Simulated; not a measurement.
Take a 12-atom supercell of TaS₂ in the CdI2 type structure (space group P-3m1, No. 164; a = 3.3288 Å, c = 5.7855 Å; layered, stacked along the Cartesian z axis) at its relaxed geometry as the base.

All numbers come from an electronic-structure code, PBE-D3(BJ), PAW, cutoff 420 eV, without spin-orbit coupling.

One neutral defect a cell, atoms relaxed at fixed cell.

One change was made to it. Results:

The pressure goes from zero to 2.5 GPa; the largest displacement of a host atom from its site in the perfect cell is 0.22 Å.

Which change produced these results?
A) Li interstitial (started 2.01 Å from the nearest host atom)
B) P on a S site
C) S on a Ta site (antisite)

C, S on a Ta site (antisite). For comparison, the pressure in the other runs: P on a S site gives 0.1 GPa; Li interstitial (started 2.01 Å from the nearest host atom) gives 4.9 GPa.

The cell is small, so the values are those of an ordered compound at a high defect concentration; dilute-limit values will differ. All final runs are without spin polarisation. An odd electron count without spin: TaS3, TaS2, Ta4PS7 and LiTa4S8.
